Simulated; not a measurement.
System: antifluorite Na2O. Method: PBEsol (PAW).

Run with plane-wave cutoff 520 eV, 10×10×10 k mesh, Fermi–Dirac smearing 0.01 eV, scalar-relativistic PAW data made under PBE.

The cell is scaled about its equilibrium volume:

| V (Å³/atom) | P (GPa) | direct gap at Γ (eV) | smallest gap on the k mesh (eV) |
|---|---|---|---|
| 13.192 | 3.43 | 2.224 | 2.215 |
| 13.473 | 2.16 | 2.139 | 2.130 |
| 13.754 | 1.03 | 2.057 | 2.049 |
| 14.034 | 0.00 | 1.979 | 1.972 |
| 14.315 | -0.92 | 1.904 | 1.898 |
| 14.596 | -1.74 | 1.833 | 1.827 |
| 14.876 | -2.49 | 1.764 | 1.760 |

A straight line through the gaps at Γ against ln V gives a volume deformation potential dE_g(Γ)/d ln V of -3.8 eV: the gap at Γ widens under compression.

The program is a first-principles code.
